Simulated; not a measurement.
## 6 layers of antimonene, started at parallel, shifted by (2/3,1/3) (facing atoms over hollows or bridges; antimonene a predicted or substrate-bound sheet, here free)

Computed with PBE+D3(BJ) (plane waves to 420 eV, PAW). No spin–orbit coupling; with elements this heavy it can move edges by tenths of an eV. Its k-point mesh 9×9×1, Fermi–Dirac width 0.01 eV. A dipole correction is on. The atoms were relaxed with the cell held fixed, so the in-plane lattice could not adapt to the bonding between the layers, and the spacings hold for this lattice.

| Property | Result |
|---|---|
| gap between facing atomic planes | 2.40, 2.34, 2.28, 2.34, 2.40 Å |
| step of the vacuum level across the stack (top less bottom) | 0.00 eV |
| bonding between the layers | chemical, by the spacing and the binding; the sheets are no longer the free ones |
| PBE gap over the mesh and listed points off it | closed |

```yaml
crystal:
  lattice:
    - [4.06908, 0.00000, 0.00000]
    - [-2.03454, 3.52392, 0.00000]
    - [0.00000, 0.00000, 44.59000]
  atoms:
    - { symbol: Sb, position: [0.33333, 0.66667, 0.25633] }
    - { symbol: Sb, position: [0.66667, 0.33333, 0.29339] }
    - { symbol: Sb, position: [0.00000, 0.00000, 0.34711] }
    - { symbol: Sb, position: [0.33333, 0.66667, 0.38436] }
    - { symbol: Sb, position: [0.66667, 0.33333, 0.43677] }
    - { symbol: Sb, position: [0.00000, 0.00000, 0.47442] }
    - { symbol: Sb, position: [0.33333, 0.66667, 0.52558] }
    - { symbol: Sb, position: [0.66667, 0.33333, 0.56323] }
    - { symbol: Sb, position: [0.00000, 0.00000, 0.61564] }
    - { symbol: Sb, position: [0.33333, 0.66667, 0.65289] }
    - { symbol: Sb, position: [0.66667, 0.33333, 0.70661] }
    - { symbol: Sb, position: [0.00000, 0.00000, 0.74367] }
```
